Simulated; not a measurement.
The starting structures come from a database of crystals and need not be the phases stable at ambient conditions.

By PBEsol, the system below comes out a metal.

Here is the system:

```xyz
8
Lattice="3.9951 0.0000 0.0000 0.0000 3.9951 0.0000 1.9975 -1.9975 8.6227" Properties=species:S:1:pos:R:3 pbc="T T T"
Zr     3.9951     0.0000     2.0486
Zr     1.9975     1.9975     6.5741
Al     0.0000     1.9975     0.0000
Al     1.9975     0.0000     0.0000
Al     3.9951     1.9975     4.3114
Al     1.9975     0.0000     4.3114
Al     3.9951     0.0000     6.4621
Al     1.9975     1.9975     2.1607
```

Space group of this cell: I4/mmm. The cell is taken as given; by PBEsol its mean pressure is -0.9 GPa.

The current runs along the normal of the first two printed vectors, the (001) plane. All runs by the program, plane waves and PAW, without spin-orbit coupling; the base is PBEsol.

| run | mean pressure (GPa) | G/A, both spins (10¹⁵ S/m²) |
|---|---|---|
| base | -0.9 | 0.30 |
| all lengths scaled by 0.98 | 6.3 | 0.31 |
| all lengths scaled by 1.02 | -6.5 | 0.29 |
| lengths across the current scaled by 0.98, ions clamped | 3.8 | 0.29 |
| lengths across the current scaled by 1.02, ions clamped | -4.9 | 0.29 |
| lengths along the current scaled by 0.97, ions clamped | 2.4 | 0.31 |
| lengths along the current scaled by 1.03, ions clamped | -3.6 | ? |

Task: Fill in the missing entries.

Result: 
- lengths along the current scaled by 1.03, ions clamped, G/A, both spins (10¹⁵ S/m²): 0.27
